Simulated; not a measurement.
AlN (wurtzite), prismatic {10-10} plane, cut in the gap of 0.90 Å between AlN and AlN layers, slip along 1/3<11-23>. One fault in a tilted cell, atoms relaxed along the normal alone, height held. The relaxation kept the symmetry of its start, so a lower minimum of less symmetry isn't excluded. Γ-centred 8×5×2 mesh, Fermi-Dirac smearing of 0.05 eV. On the geometry relaxed with PBE (plane waves, PAW), PBE's highest fault energy of the shifts 1/6, 1/3, 1/2 and 2/3 is 10.43 J/m². Scalar-relativistic, no spin-orbit coupling.

What does r2SCAN give on the same geometry, and which way does PBE differ? What does the single point cost against one with a GGA (PBEsol)?

11.13 J/m²: PBE lies below it by 6 %. The others differ from it by -9 % (LDA), -8 % (PBEsol). A single point costs under twice PBEsol's. r2SCAN is a yardstick, not the exact value, and runs at PBE's lattice, where the bulk stands at -8.1 GPa in LDA, -3.4 GPa in PBEsol, -4.6 GPa in r2SCAN.
